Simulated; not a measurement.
Start from PbSe in the rock salt structure (space group Fm-3m, No. 225).

```
PbSe
1.0
    0.00000     3.02042     3.02042
    3.02042     0.00000     3.02042
    3.02042     3.02042     0.00000
Pb Se
1 1
Cartesian
  0.00000   0.00000   0.00000
  3.02042   3.02042   3.02042
```

Cartesian axes are those of the cell as printed.

Level of theory: LDA (PAW; 420 eV plane waves; no SOC).

Before the change:

| Property | Result |
|---|---|
| Band gap | 0.05 eV |
| Pressure | 0.0 GPa |
| Shortest interatomic distance | 3.020 Å |

One thing is altered: the cell is stretched by 2.50 % along z with no lateral relaxation, atoms relaxed at fixed cell.

### Question
How does this affect the band gap, energy relative to the base, pressure and shortest interatomic distance?

### Answer
The band gap changes from 0.05 to 0.12 eV; the energy increases by 7.3 meV/atom; the pressure (mean of the normal stresses, compression positive) goes from zero to -1.3 GPa; the shortest interatomic distance is still 3.020 Å.

With Pb present, leaving out spin-orbit coupling can change the band edges. The cells carry an imposed strain or load. No phonon test of stability was made. The final runs are not spin-polarised. The small gap of PbSe can change with the level of theory.
